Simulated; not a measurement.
## Antifluorite Rb2S: properties by level of theory

```
level (code)                   lattice parameter a (Å)  bulk modulus B0 (GPa)  cohesive energy (eV/atom)  band gap (eV)
-----------------------------  -----------------------  ---------------------  -------------------------  -------------
BLYP                                    7.980                   14.0                       2.33           2.10
PBE                                     7.833                   15.7                       2.55           2.12
PBE-D3(BJ)                              7.708                   17.5                       2.75           2.07
B3LYP (VWN-RPA form)                    7.896                   15.6                       2.41           3.35
PBE0                                    7.777                   17.0                       2.55           3.73
```

Computed values are for a static lattice. Levels without +SOC have no spin–orbit coupling; where heavier elements are present it shifts gaps, mostly down, and can invert bands.  Band gaps are at the measured cell, but PBE-D3(BJ)'s is at the level's own relaxed cell. Cutoffs and k meshes differ between the levels. The program's density-functional and Hartree–Fock values are scalar-relativistic unless marked +SOC, with PAW data made under PBE.

Caveats: the cell's volume is over a tenth larger than the published one: the level's own overestimate, in the same antifluorite phase (BLYP). The program's density-functional and Hartree–Fock values are scalar-relativistic unless marked +SOC, with PAW data made under PBE.

Free atoms are spin-polarised, in the lowest state found; at levels without +SOC their spin–orbit coupling is left out.

The computed numbers hold no vibrational or temperature effects.

The program is a quantum-chemistry and plane-wave code.
